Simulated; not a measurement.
Worked example: self-consistent single point of In2NiS4 (Fd-3m, 14 atoms in the cell) in the unnamed code.

Computed with LDA (PW92), default PAW files made with PBE (plane waves; the unnamed code).

```
In2NiS4
1.0
    0.00000     5.16848     5.16848
    5.16848     0.00000     5.16848
    5.16848     5.16848     0.00000
In Ni S
4 2 8
Direct
  0.62500   0.62500   0.62500
  0.12500   0.62500   0.62500
  0.62500   0.62500   0.12500
  0.62500   0.12500   0.62500
  0.00000   0.00000   0.00000
  0.25000   0.25000   0.25000
  0.38400   0.38400   0.38400
  0.40200   0.86600   0.86600
  0.38400   0.38400   0.84800
  0.86600   0.40200   0.86600
  0.84800   0.38400   0.38400
  0.86600   0.86600   0.86600
  0.38400   0.84800   0.38400
  0.86600   0.86600   0.40200
```
Moments meant for the start (each program seeds them in its own way; μB, in the order of the atoms In In In In Ni Ni S S S S S S S S): 0.0 0.0 0.0 0.0 2.0 2.0 0.0 0.0 0.0 0.0 0.0 0.0 0.0 0.0.

Reference input (self-consistent single point, DFT, LDA (PW92), plane waves, default PAW files made with PBE): basis.ecutwfc = 30.9 Ry; kpoints.mp_grid.grid = 3 3 3; hamiltonian.xc = lda; hamiltonian.pseudopotentials = {kind: paw} (the program's default PAW files); magnetization.spin_polarized = true; scf.occupations.method = gaussian; scf.occupations.width = 0.02 Ry. This run's input differs from it in these lines:

Unnamed-code input:
```diff
@@ -24,3 +24,3 @@
   mp_grid:
-    grid: [3, 3, 3]
+    grid: [4, 4, 4]
 hamiltonian:
@@ -34,3 +34,3 @@
     method: gaussian
-    width: 0.02 Ry
+    width: 0.022 Ry
 output:
```

Log, with long lists cut:

```
SCF iter   1: F=—  HF=-40341.200927 eV  |F-HF|=—  |Δ(HF+E_count)|=         —  Δρ=5.02e-2 (↑4.78e-2 ↓5.02e-2)  dr2=3.27e1  dr2_m=1.37e-1  M=4.000 μB ∫|m|=4.197 μB  β_m=0.30  ethr=3.10e-3  ⟨swp⟩=7.1  Hψ=5279  notcnv=0
Mixer restart at iter 1: flushing history
all-band conjugate gradients solve this SCF's bands
preconditioner: auto → Kerker (q_TF=auto, 2.425 Å⁻¹)
spin=Collinear: Kerker preconditioning applied to the charge; magnetization (m = ρ↑ − ρ↓) channel mixes plain (no charge-response kernel on spin).
   [... lines left out ...]
SCF iter  15: F=—  HF=-40335.923981 eV  |F-HF|=—  |Δ(HF+E_count)|=   2.39e-8  Δρ=6.30e-6 (↑6.98e-7 ↓6.30e-6)  dr2=1.20e-7  dr2_m=2.62e-8  M=3.318 μB ∫|m|=3.330 μB  β_m=0.92  ethr=4.50e-11  ⟨swp⟩=2.0  Hψ=1831  notcnv=0  defer=132
SCF iter  16: F=-40335.923981 eV  HF=-40335.923981 eV  |F-HF|=1.41e-8  |Δ(HF+E_count)|=   4.49e-9  Δρ=2.11e-6 (↑2.70e-7 ↓2.11e-6)  dr2=1.48e-8  dr2_m=2.46e-9  M=3.318 μB ∫|m|=3.330 μB  ethr=4.50e-11  ⟨swp⟩=10.9  Hψ=5442  notcnv=0
SCF 1 converged in 16 iterations: F = -40335.923981 eV  dr2 = 1.48e-8
Magnetization: 3.3183 μB (69.6592 up, 66.3408 down)
Absolute magnetization: 3.3286 μB (∫|ρ↑−ρ↓|, with the PAW one-centre terms)
Spin contamination: 0.0439 ħ² per cell (⟨S²⟩ above its minimum at these occupations)
Per-site moments (μB) at R_I (Å): [(0.006721338826651355, 1.0290543689465996), (0.006721338826651192, 1.0290543689465994), (0.0067213388266511446, 1.0290543689465994), (0.006721338826651228, 1.0290543689465994), (1.0581027173543802, [...]
Free energy (F): -40335.923981 eV
Internal energy: -40335.485287 eV  (E = F + TS)
E sigma→0 (E₀):  -40335.704634 eV
Entropy (-TS):   -0.438694 eV (-31.335 meV/atom)
Fermi energy:    8.033144 eV
--- Forces (eV/Å), atoms counted from 1 ---
  atom   1  In    -0.00000000     0.00000000     0.00000000
   [... lines left out ...]
  atom  14  S     -1.45826380    -1.45826380     1.45826380
--- Stress (GPa, compression-positive) ---
        4.289256      -0.000000      -0.000000
        0.000000       4.289256       0.000000
        0.000000      -0.000000       4.289256
  P = ⅓ Tr σ = 4.2893 GPa (42.893 kbar)
  The stress holds the Pulay correction. Without it, at fixed plane waves, as pw.x and ABINIT print it: P = 4.2495 GPa
```

The run converged in 16 iterations. Against the reference run the free energy drops by 2.1 meV/atom, the pressure hardly changes (4.24 to 4.29 GPa), the largest force goes from 2.538 to 2.526 eV/Å and the size of the net moment moves little (0.23 to 0.24 μB/atom).

The starting cell comes from a database of published, mostly measured structures (it also holds non-ambient and calculated ones), without a prior relaxation at this level. It is an idealised normal spinel with all Ni on tetrahedral sites, whereas the real compound is an inverse spinel with Ni on octahedral sites. Its lattice was rescaled by a random factor within 2.5 % of one. The magnetic order is the one reached from the typed start; others were not searched systematically. With a pressure of about 4 GPa the cell is away from its equilibrium volume at this level. Forces in this geometry exceed 1 eV/Å. The unnamed code's pressure includes its estimate of the finite-basis (Pulay) stress.
